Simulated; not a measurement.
Structure of molten Hf₁₈O₃₀N₄ (periodic cell): The frame is taken from the liquid, at a set temperature of 3300 K (mean kinetic temperature of the stretch 3341 K), run with the CHGNet potential and a short-range wall. O and N atoms were pushed apart under 1.9 Å during the dynamics, to hinder bonds among them. The volume is set by the preparation, not predicted. It is a model cell: composition and starting density were chosen by hand, and all elements were melted together. Levels lie close to the Fermi energy in this frame, and no moments were tried. The stretch lasted under a few ps.

```xyz
52
Lattice="8.7744 0.0000 0.0000 0.0000 8.7744 0.0000 0.0000 0.0000 8.7744" Properties=species:S:1:pos:R:3 pbc="T T T"
Hf     3.8587     8.7199     2.6917
Hf     3.5011     4.1412     4.2073
Hf     0.8022     4.2493     7.1866
Hf     2.5487     0.8385     5.6396
Hf     1.3534     7.2312     0.9268
Hf     5.5136     8.5848     8.2581
Hf     8.4820     0.8339     7.4194
Hf     7.1791     6.1229     8.2747
Hf     6.4519     6.0369     2.7839
Hf     6.3028     2.5237     1.3943
Hf     6.8482     0.6643     4.5225
Hf     6.2492     6.3306     5.6139
Hf     3.3793     6.8762     7.0537
Hf     3.7671     4.9539     0.7440
Hf     0.5983     1.0255     2.8608
Hf     0.7535     4.0218     1.6522
Hf     0.9805     6.5530     4.4761
Hf     5.8742     3.3477     6.9822
O      2.8366     5.0967     7.6846
O      3.5666     7.0472     0.8013
O      2.1199     8.4705     1.9996
O      5.4933     7.5360     4.3229
O      5.9482     4.9249     0.7371
O      0.1871     2.2211     1.0335
O      6.9088     2.1609     5.8427
O      8.6214     0.1027     5.0171
O      2.5974     3.7157     1.6348
O      6.8260     7.5608     1.6588
O      0.3309     5.3440     0.2995
O      3.5130     6.0356     5.0323
O      1.2286     5.9006     2.8005
O      5.3110     5.9913     7.3582
O      1.6445     2.3766     3.5881
O      4.8244     1.2487     1.4448
O      0.0938     8.5640     0.5228
O      4.4118     0.2456     6.7187
O      4.4289     5.6342     2.5629
O      5.3274     4.2948     4.9263
O      7.7949     6.0776     4.1233
O      4.3666     0.9680     4.1591
O      1.2431     2.0572     6.9605
O      7.7394     3.8564     2.6322
O      2.2725     8.2991     7.4421
O      1.1955     4.7609     5.3619
O      7.2511     1.0811     2.7394
O      2.4930     7.9805     4.1789
O      3.5913     3.1584     5.9093
O      4.9212     3.0979     0.1125
N      7.0298     1.4281     8.3312
N      7.0162     7.9898     7.1329
N      1.1277     7.0090     6.6771
N      7.4707     4.5746     6.9572
```

Computed with PBE, scalar-relativistic without spin-orbit coupling (plane waves to 420 eV, PAW). Sampling: one k-point at (1/4, 1/4, 1/4); Fermi-Dirac width 0.1 eV; no spin polarisation. One k-point is coarse where levels lie close to the Fermi energy, as here: forces can move by some tenths of an eV/Å on a denser mesh.

Problem. What static pressure (without the ions' kinetic part) does the frame have on this sampling and cutoff?

Solution. 5.71 GPa

Problem. List the forces that the calculation returns.

Solution. 
| atom | Fx | Fy | Fz |
|---|---|---|---|
| Hf1 | 4.22 | -2.52 | 0.10 |
| Hf2 | -0.05 | 2.02 | 2.39 |
| Hf3 | 1.34 | 0.01 | -2.75 |
| Hf4 | 2.80 | 1.58 | 1.10 |
| Hf5 | -0.68 | -3.18 | -4.00 |
| Hf6 | 1.21 | 3.50 | 2.32 |
| Hf7 | 2.05 | -3.88 | -0.16 |
| Hf8 | 1.32 | 0.03 | 2.84 |
| Hf9 | -2.61 | -2.03 | -4.71 |
| Hf10 | 3.21 | 0.78 | -1.62 |
| Hf11 | -4.82 | -0.65 | 3.28 |
| Hf12 | 0.67 | -2.15 | 0.26 |
| Hf13 | -0.55 | -3.85 | -4.17 |
| Hf14 | 4.84 | -1.12 | -0.45 |
| Hf15 | -0.82 | -0.48 | -3.31 |
| Hf16 | -4.46 | -1.32 | 3.68 |
| Hf17 | 0.35 | 1.59 | 6.61 |
| Hf18 | -2.36 | -0.70 | -1.11 |
| O19 | -1.55 | -1.54 | 1.85 |
| O20 | -0.20 | 0.44 | -2.56 |
| O21 | -2.18 | 5.40 | 1.73 |
| O22 | 1.44 | 1.50 | -2.18 |
| O23 | 2.54 | 1.78 | 1.31 |
| O24 | 1.12 | 0.17 | 0.97 |
| O25 | 0.74 | -2.05 | -1.65 |
| O26 | 2.18 | 0.50 | -1.77 |
| O27 | 2.79 | -0.52 | 0.83 |
| O28 | -1.07 | -1.30 | -1.15 |
| O29 | -0.38 | 0.80 | -1.51 |
| O30 | -0.88 | -0.84 | 1.71 |
| O31 | 1.11 | -1.28 | -6.21 |
| O32 | -1.60 | 0.47 | 0.63 |
| O33 | 0.79 | 0.03 | 1.32 |
| O34 | -0.89 | -3.17 | 0.98 |
| O35 | 0.13 | -0.55 | -0.94 |
| O36 | -0.89 | -0.34 | -0.48 |
| O37 | -0.26 | -1.28 | 1.66 |
| O38 | 3.18 | 1.50 | -0.18 |
| O39 | 0.56 | 1.09 | 3.19 |
| O40 | -0.28 | 2.53 | 1.86 |
| O41 | 0.07 | 1.33 | -1.09 |
| O42 | -1.53 | 0.78 | -0.67 |
| O43 | -2.29 | 5.41 | 0.92 |
| O44 | 0.07 | -1.25 | -0.33 |
| O45 | 0.87 | 0.98 | -0.27 |
| O46 | -1.27 | 3.05 | 2.26 |
| O47 | -0.92 | -2.48 | -0.08 |
| O48 | -1.72 | 0.81 | -2.87 |
| N49 | -6.44 | 3.44 | 3.64 |
| N50 | 0.34 | -2.47 | -1.86 |
| N51 | -0.71 | -1.53 | 0.45 |
| N52 | 1.45 | 1.00 | 0.20 |
(forces in eV/Å)
